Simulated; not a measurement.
The starting structures come from a database of crystals and need not be the phases stable at ambient conditions.

Data:

```yaml
crystal:
  lattice:
    - [-2.99283, 0.00000, 0.00000]
    - [-1.49642, -2.59187, 0.00000]
    - [1.49642, -0.86395, 12.37246]
  atoms:
    - { symbol: Cr, position: [0.50000, 0.75000, 0.75000] }
    - { symbol: Ag, position: [0.00000, 0.00000, 0.00000] }
    - { symbol: O, position: [0.88694, 0.55653, 0.33041] }
    - { symbol: O, position: [0.11306, 0.94347, 0.16959] }
    - { symbol: Cr, position: [0.50000, 0.25000, 0.25000] }
    - { symbol: Ag, position: [0.00000, 0.50000, 0.50000] }
    - { symbol: O, position: [0.88694, 0.05653, 0.83041] }
    - { symbol: O, position: [0.11306, 0.44347, 0.66959] }
```

Space group of this cell: R-3m. The cell is taken as given; by PBEsol+U its mean pressure is -1.3 GPa.

Signs of the converged moments (0: under 0.4 μB), in the order of the atoms: + 0 0 0 − 0 0 0.

Imposed collinear antiferromagnetic (compensated) reference state. Couplings at constrained moments on a 10×10×10 mesh, U_eff Cr 3.70 eV. Fermi-Dirac width 0.05 eV. Tables hold the largest couplings alone.

Convention: E = −Σ J_ij e_i·e_j over ordered pairs i ≠ j of unit vectors, so each pair counts twice and J > 0 favours parallel moments.

State the site moments and the largest exchange couplings according to PBEsol+U.

Moments (μB, in spheres of 0.41 times each site's shortest bond): Cr1 2.49, Cr5 -2.49.

| site | partner | distance (Å) | neighbours | J (meV) |
|---|---|---|---|---|
| Cr1 | Cr1 | 2.99 | 6 | 1.69 |
| Cr5 | Cr5 | 2.99 | 6 | 1.69 |
| Cr1 | Cr1 | 5.18 | 6 | 0.09 |
| Cr5 | Cr5 | 5.18 | 6 | 0.09 |
| Cr1 | Cr1 | 5.99 | 6 | -0.16 |
| Cr5 | Cr5 | 5.99 | 6 | -0.16 |
| Cr1 | Cr5 | 6.42 | 6 | -0.15 |
| Cr1 | Cr5 | 7.09 | 6 | -0.06 |
| Cr1 | Cr5 | 7.69 | 12 | -0.05 |

What do the couplings say of this order and of its ordering temperature?

The imposed order is stable against small rotations, though it was not shown to be the lowest; its couplings give 59 K (Tyablikov) and 89 K (mean field) for classical moments.
